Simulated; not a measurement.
Input:

End structure of the (0001) surface of wurtzite GaN, Ga-terminated, SH on every top atom (bottom of the slab: 3 H on 4 bottom sites):

```yaml
crystal:
  lattice:
    - [6.43695, 0.00000, 0.00000]
    - [-3.21848, 5.57456, 0.00000]
    - [0.00000, 0.00000, 31.00000]
  atoms:
    - { symbol: N, position: [0.33364, 0.16638, 0.29811] }
    - { symbol: N, position: [0.83274, 0.16638, 0.29811] }
    - { symbol: N, position: [0.33364, 0.66728, 0.29810] }
    - { symbol: N, position: [0.83334, 0.66668, 0.29574] }
    - { symbol: Ga, position: [0.16668, 0.33334, 0.31829] }
    - { symbol: Ga, position: [0.67409, 0.34819, 0.31709] }
    - { symbol: Ga, position: [0.15184, 0.82592, 0.31709] }
    - { symbol: Ga, position: [0.67409, 0.82593, 0.31709] }
    - { symbol: N, position: [0.16667, 0.33333, 0.38098] }
    - { symbol: N, position: [0.66667, 0.33333, 0.38098] }
    - { symbol: N, position: [0.16667, 0.83333, 0.38098] }
    - { symbol: N, position: [0.66667, 0.83333, 0.38098] }
    - { symbol: Ga, position: [0.33333, 0.16667, 0.40183] }
    - { symbol: Ga, position: [0.83333, 0.16667, 0.40183] }
    - { symbol: Ga, position: [0.33333, 0.66667, 0.40183] }
    - { symbol: Ga, position: [0.83333, 0.66667, 0.40183] }
    - { symbol: N, position: [0.33329, 0.16702, 0.46530] }
    - { symbol: N, position: [0.83394, 0.16725, 0.46531] }
    - { symbol: N, position: [0.33329, 0.66635, 0.46530] }
    - { symbol: N, position: [0.83349, 0.66703, 0.46536] }
    - { symbol: Ga, position: [0.16686, 0.33345, 0.48659] }
    - { symbol: Ga, position: [0.66688, 0.33384, 0.48641] }
    - { symbol: Ga, position: [0.16678, 0.83342, 0.48640] }
    - { symbol: Ga, position: [0.66689, 0.83372, 0.48641] }
    - { symbol: N, position: [0.16696, 0.33330, 0.55002] }
    - { symbol: N, position: [0.66695, 0.33423, 0.54990] }
    - { symbol: N, position: [0.16706, 0.83336, 0.54989] }
    - { symbol: N, position: [0.66697, 0.83438, 0.54990] }
    - { symbol: Ga, position: [0.33370, 0.16647, 0.57109] }
    - { symbol: Ga, position: [0.83354, 0.16777, 0.57108] }
    - { symbol: Ga, position: [0.33371, 0.66667, 0.57108] }
    - { symbol: Ga, position: [0.83368, 0.66781, 0.57103] }
    - { symbol: N, position: [0.33332, 0.16579, 0.63456] }
    - { symbol: N, position: [0.83339, 0.16863, 0.63455] }
    - { symbol: N, position: [0.33341, 0.66593, 0.63455] }
    - { symbol: N, position: [0.83343, 0.66863, 0.63452] }
    - { symbol: Ga, position: [0.16642, 0.33256, 0.65593] }
    - { symbol: Ga, position: [0.66637, 0.33504, 0.65592] }
    - { symbol: Ga, position: [0.16633, 0.83243, 0.65592] }
    - { symbol: Ga, position: [0.66643, 0.83497, 0.65593] }
    - { symbol: H, position: [0.33201, 0.16801, 0.26501] }
    - { symbol: H, position: [0.83601, 0.16801, 0.26501] }
    - { symbol: H, position: [0.33200, 0.66400, 0.26501] }
    - { symbol: S, position: [0.16001, 0.31247, 0.73021] }
    - { symbol: H, position: [0.37354, 0.53594, 0.73436] }
    - { symbol: S, position: [0.65995, 0.34963, 0.73021] }
    - { symbol: H, position: [0.87346, 0.33983, 0.73443] }
    - { symbol: S, position: [0.16001, 0.81219, 0.73021] }
    - { symbol: H, position: [0.37335, 0.03566, 0.73438] }
    - { symbol: S, position: [0.66029, 0.84973, 0.73019] }
    - { symbol: H, position: [0.87381, 0.83977, 0.73440] }
```

Slab: 51 atoms, 14.8 Å thick at the start with caps and adatoms; k 4x4x1, smearing 0.025 eV, dipole-corrected; 8 atoms held, the rest relaxed; no symmetry held; spin-polarised, no spin-orbit, no U. The starting moment vanished. It is one candidate, not shown to be the stable structure of the face.

Task: What highest filled level below the top vacuum level does PBE give?

Result: 5.70 eV

Task: What gap of the slab on its k-mesh does PBE give?

Result: 0.45 eV
